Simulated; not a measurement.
Partial pair distribution functions of a relaxed model of amorphous silicon oxide (Si24O47), broadened by 0.06 Å; density 2.33 g/cm³. Calculation: PBE, scalar-relativistic without spin-orbit coupling (plane waves to 420 eV, PAW). The usual formal charges leave 2 electrons over, so the level spacing at the Fermi energy parts defect or band states and needn't be the band gap.

A CHGNet melt-quench gave the starting glass, which DFT then relaxed. O atoms were pushed apart under 1.9 Å during the dynamics, to hinder bonds among them. The hot cell started wider than the set density and was brought back towards it in steps. It is the lowest in DFT energy of 2 quenches. It is a model cell: composition and starting density were chosen by hand, and all elements were melted together. No dispersion term was used. A short ab initio anneal came between quench and relaxation. Its density started from a set value of 2.30 and ended at 2.33 g/cm³. The simulated quench (nominally 290 K/ps over its main leg) is rapid and tends to freeze in more defects than a deposited or slowly cooled glass has. A cell of this size samples the disorder only roughly. The volume was free in the relaxation, at fixed shape. Stress components on the final sampling reach 1.8 GPa. On a 2×2×2 Γ-centred mesh force components of up to 0.20 eV/Å stay, since the relaxation ran on the zone centre alone.

```tsv
r (Å)	g Si-O	g Si-Si	g O-O
1.35	0.00	0.00	0.00
1.45	0.29	0.00	0.00
1.55	6.63	0.00	0.00
1.65	14.36	0.00	0.00
1.75	3.60	0.00	0.00
1.85	0.37	0.00	0.00
1.95	0.01	0.00	0.00
2.05	0.00	0.00	0.00
2.15	0.00	0.00	0.00
2.25	0.00	0.00	0.05
2.35	0.00	0.05	0.09
2.45	0.00	0.29	0.42
2.55	0.00	0.12	3.01
2.65	0.00	0.11	5.64
2.75	0.00	0.70	3.94
2.85	0.02	1.31	1.36
2.95	0.14	2.70	0.62
3.05	0.32	4.62	0.37
3.15	0.67	3.49	0.36
3.25	0.72	1.08	0.68
3.35	0.80	0.22	0.61
3.45	1.06	0.07	0.73
3.55	1.31	0.29	0.64
3.65	1.41	0.16	0.71
3.75	1.35	0.24	0.67
3.85	1.61	0.45	0.75
3.95	1.59	0.49	0.74
4.05	1.78	0.81	0.56
4.15	1.80	0.79	0.70
4.25	1.85	0.52	0.70
4.35	1.42	1.12	0.76
4.45	0.81	1.31	0.76
4.55	0.60	1.17	0.97
4.65	0.45	1.33	1.21
4.75	0.52	1.17	1.36
4.85	0.70	0.84	1.32
4.95	0.66	0.94	1.47
```

Within 1.96 Å each Si has 3.96 O neighbours on average.
